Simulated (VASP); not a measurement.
**GaN: energy against the displacement of an atom**

GaN (zinc blende, F-43m, 11.120 Å³/atom and stress up to 0.18 GPa in the relaxed cell, cube axes along x, y and z) under a displacement u of the N atom at (1.116, 1.116, 1.116) Å, one of 2 in the cell, and of all its periodic images, along (1, 1, 1). LDA in VASP (plane waves, PAW), 600 eV, 12×12×12 Γ-centred mesh, Gaussian smearing 0.05 eV; the cell and the other atoms are held.

Here u stands for displacement and y for E less E0.

| displacement (Å) | E less E0 (meV/cell) |
|---|---|
| -0.070 | 36.2 |
| -0.040 | 11.2 |
| -0.020 | 2.7 |
| 0.000 | 0.0 |
| 0.020 | 2.5 |
| 0.040 | 9.8 |
| 0.070 | 28.4 |
| 0.180 | ? |

Fit y of the 7 rows that show it with a parabola. Least squares gives y = -0.04 - 43.91·u + 6597.6·u². Residuals (row less fit): 0.84, -1.07, -0.78, 0.04, 0.78, 1.04, -0.81; standard error 1.10 (degrees of freedom: 4). Twice the quadratic coefficient is the force constant of this zone-centre displacement, 13.2 ± 0.4 eV/Å².

**Question.** Estimate the missing y (u = 0.180); what did the run itself give?

**Answer.** y = -0.04 - 43.91 × 0.18 + 6597.6 × 0.18² = 205.82 meV/cell. The calculation gives 155.1 meV/cell, 50.72 meV/cell below the prediction (32.7 % of the range of y in the table). The row lies outside the fitted rows, so this is an extrapolation. From the scatter of the fitted rows alone, a prediction at this place has a standard error of 6.83 meV/cell, so the miss is 7.4 times that.

A polynomial of degree 3 through the 12 other runs of the series gives 149.3 there, so most of the miss is curvature that the fit leaves out. GaN is here a metastable form; wurtzite is the usual one. Rows are the converged runs of the series near zero and its far end, less any whose ions stayed unrelaxed beside relaxed ones; series whose fitted rows scatter by over a few per cent of the range, as at a crossing or softening among them, aren't shown in this form. Most that stay on the fit to the last digits aren't either.
